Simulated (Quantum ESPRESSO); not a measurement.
## Several settings converged on Re (P-3m1, 2 atoms in the cell)

```xyz
2
Lattice="2.7462 0.0000 0.0000 -1.3731 2.3783 0.0000 0.0000 0.0000 4.4377" Properties=species:S:1:pos:R:3 pbc="T T T"
Re     0.0000     1.5855     1.1594
Re     1.3731     0.7928     3.3283
```

Base method: PBE, SSSP 1.1.2 efficiency (PBE) pseudopotentials (plane waves; Quantum ESPRESSO).

Base settings: ecutwfc = 40 Ry; ecutrho = 320 Ry; occupations = smearing; smearing = gaussian; degauss = 0.0073499 Ry; potentials = {Re: Re_pbe_v1.2.uspp.F.UPF}; K_POINTS = automatic 5 5 3 0 0 0; conv_thr = 1e-11 Ry; mixing_beta = 0.7.

The count of work is k-points × plane waves × bands × iterations; it is no time. 

**The cutoff for other potential files**

Level: DFT, PBE, plane waves, SSSP 1.1.2 precision (PBE) pseudopotentials.

Moved along: ecutrho.

The second cell is the first with its lattice scaled by 0.98.

The mesh stays at the base's, so the ladder's end is converged at best in this setting alone.

Only quantities that move along the ladder and can be compared are tabulated.

| ecutwfc | free energy less the last step's (meV/atom) | energy of the compressed cell less the first (meV/atom) | pressure (GPa) | largest difference of a force vector from the last step's (eV/Å) | count of work / last |
|---|---|---|---|---|---|
| 22 Ry | 721.89 | 118.36 | -47.79 | 0.037 | 0.10 |
| 35 Ry | 57.63 | 126.00 | 9.12 | 0.001 | 0.21 |
| 42 Ry | 32.81 | 126.12 | 9.79 | 0.000 | 0.25 |
| 50 Ry | 27.35 | 125.97 | 10.09 | 0.000 | 0.35 |
| 75 Ry | 5.70 | 125.87 | 10.23 | 0.001 | 0.70 |
| 100 Ry | 0.00 | 125.86 | 10.11 | 0.000 | 1.0 |

Coarsest ecutwfc that holds the pressure within 0.5 GPa of the last step, with all finer ones: 42 Ry, at 0.25 of the last step's count of work; the step before is off by 0.99 GPa.

Coarsest ecutwfc that holds the forces within 0.02 eV/Å of the last step, with all finer ones: 35 Ry, at 0.21 of the last step's count of work; the step before is off by 0.037 eV/Å.

Coarsest ecutwfc that holds the energy of the compressed cell less the first within 0.2 meV/atom of the last step, with all finer ones: 50 Ry, at 0.35 of the last step's count of work; the step before is off by 0.25 meV/atom.

At the lowest cutoff the pressure lies 57.9 GPa under the last step's, the usual sign of Pulay stress in an incomplete plane-wave basis.

**The density cutoff**

The second cell is the first with its lattice scaled by 0.98.

The mesh stays at the base's, so the ladder's end is converged at best in this setting alone.

Only quantities that move along the ladder and can be compared are tabulated.

| ecutrho | free energy less the last step's (meV/atom) | energy of the compressed cell less the first (meV/atom) | pressure (GPa) | largest difference of a force vector from the last step's (eV/Å) |
|---|---|---|---|---|
| 80 Ry | -31.41 | 124.36 | 13.97 | 0.054 |
| 120 Ry | 1.43 | 125.86 | 9.47 | 0.000 |
| 160 Ry | 0.79 | 125.83 | 9.46 | 0.000 |
| 200 Ry | 0.56 | 125.84 | 9.47 | 0.000 |
| 240 Ry | 0.33 | 125.84 | 9.45 | 0.000 |
| 320 Ry | 0.04 | 125.84 | 9.46 | 0.000 |
| 400 Ry | -0.03 | 125.84 | 9.47 | 0.000 |
| 480 Ry | -0.02 | 125.84 | 9.47 | 0.000 |
| 640 Ry | 0.00 | 125.84 | 9.47 | 0.000 |

Coarsest ecutrho that holds the pressure within 1 GPa of the last step, with all finer ones: 120 Ry; the step before is off by 4.5 GPa.

Coarsest ecutrho that holds the forces within 0.005 eV/Å of the last step, with all finer ones: 120 Ry; the step before is off by 0.054 eV/Å.

Coarsest ecutrho that holds the energy of the compressed cell less the first within 0.5 meV/atom of the last step, with all finer ones: 120 Ry; the step before is off by 1.5 meV/atom.

The energy difference between the two cells stays within 1 meV/atom of the last step's from 120 Ry on, the total only from 160 Ry on: much of the error is common to both cells and cancels.

On the base run: the starting cell has typed, rounded lattice constants, without a prior relaxation at this level. Its lattice was rescaled by up to half a per cent. One atom was moved a little off its site on purpose. Spin polarisation is off. In the base run, with a pressure of about 9 GPa the cell is away from its equilibrium volume at this level. Without a gap this mesh is coarse (it stands for a supercell whose shortest vector is 13 Å).
